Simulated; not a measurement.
Consider CsPbBr3 in the cubic perovskite structure (space group Pm-3m, No. 221; a = 5.8721 Å). Axes: x, y, z lie along the cube axes.

Perturbation: the cell is compressed by 1.33 % along x with no lateral relaxation, atoms relaxed at fixed cell.

Levels (PAW): PBEsol (420 eV, spin-orbit coupling left out); HSE06 (420 eV, scalar-relativistic without spin-orbit coupling).

The geometry is relaxed with PBEsol.

- PBEsol band gap: 1.34 eV

### Question
What does HSE06 give at this geometry for the band gap?

### Answer
The band gap grows by 0.67 eV to 2.01 eV.

Single points use the geometry relaxed with PBEsol. HSE06 gaps are upper bounds (no full band path). With Pb present, leaving out spin-orbit coupling can change the band edges. The cells carry an imposed strain or load. Stability against distortions was not tested. Many cubic perovskites are stable only at high temperature; tilts and polar distortions were not tested. This is not the structure that CsPbBr3 has at room temperature and ambient pressure.
